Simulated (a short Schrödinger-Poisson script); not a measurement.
Structure: gated Al0.25Ga0.75N/GaN polarisation-induced gas, at 77 K.

| layer | material | thickness (nm) | Na (cm⁻³) |
|---|---|---|---|
| 1 | Al0.25Ga0.75N | 10 | - |
| 2 | GaN | 6000 | 1e14 |

The device is made up for the run: typed textbook-type constants, with dimensions and the other settings drawn at random. Al0.25Ga0.75N: permittivity 9.35, conduction-band edge (eV) 0.336, gap (eV) 3.91, electron mass (mₑ) 0.23, Nv at 300 K (cm⁻³) 4.6e19. GaN: permittivity 9.5, conduction-band edge (eV) 0, gap (eV) 3.43, Nv at 300 K (cm⁻³) 4.6e19.

Channel valleys (confinement mass, in-plane density-of-states mass, number): Γ 0.2, 0.2, 1. At the gate the conduction-band edge of layer 1 lies 1.17 eV − eVg above the Fermi level of the channel; the field vanishes at the back. Sheet of polarisation charge: +1.2e13 e/cm² at 10 nm from the gate. The barrier under the gate holds no holes. Gaps are held at their typed values at every temperature. Mesh 0.08 nm at interfaces.

From a short Schrödinger-Poisson script (our own, NumPy): 1D Poisson equation in equilibrium, electrons quantum, Hartree (BenDaniel-Duke, 40 states a valley, the channel's in-plane mass for all, wave functions free to enter the barrier), parabolic valleys, classical holes, full ionisation, no traps, pinning or gate leakage.

The same stack at other levels of the model or other numerical settings:

| run | sheet density of all electrons at Vg = 0.5 V (cm⁻²) | sheet density of all electrons at Vg = -1 V (cm⁻²) | capacitance at Vg = 0.5 V (μF/cm²) | centroid of the channel electrons at Vg = 0.5 V (nm) | rough cost against the base |
|---|---|---|---|---|---|
| base | 8.66e12 | 1.85e12 | 0.760 | 2.02 | about 1 |
| electrons treated as classical, Boltzmann | 9.87e12 | 2.26e12 | 0.817 | 0.36 | 0.03 |
| electrons treated as classical, Fermi-Dirac | 8.71e12 | 1.99e12 | 0.730 | 1.73 | 0.1 |
| electrons treated as quantum, Hartree plus LDA exchange-correlation | 8.87e12 | 1.96e12 | 0.766 | 1.78 | 2 |
| mesh six times as coarse | 8.66e12 | 1.84e12 | 0.760 | 1.95 | 0.3 |
| one subband a valley | 8.63e12 | 1.84e12 | 0.754 | 1.66 | 0.4 |

The classical rows ignore confinement, and Boltzmann statistics overrate the density once the band edge passes the Fermi level.
